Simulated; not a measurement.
Terminations of the (111) face of tetragonal HfO2 (a metastable polymorph) against the chemical potential of O. Δμ(O) runs from -5.11 eV (Hf-rich) to 0 (O-rich), a span set by the bulk's formation energy; reservoirs: hcp Hf, ½ O2(g). Values are surface energies in J/m², without vibrational terms. Labels give the top and bottom planes as cut, before the slabs were relaxed in 1×1 cells. The Hf/Hf slab rebuilt strongly: atoms moved by up to 2.0 Å, and the slab gained 6.4 eV, so its values aren't those of a bulk-like Hf plane; other terminations than these are not in the comparison.

Method: PBE (plane waves to 420 eV, PAW).

| Δμ(O) (eV) | O / O (stoichiometric) | Hf / Hf (excess 1 Hf) |
|---|---|---|
| -5.11 | 1.20 | 1.19 |
| -4.09 | 1.20 | 1.73 |
| -3.07 | 1.20 | 2.28 |
| -2.04 | 1.20 | 2.83 |
| -1.02 | 1.20 | 3.38 |
| 0.00 | 1.20 | 3.93 |
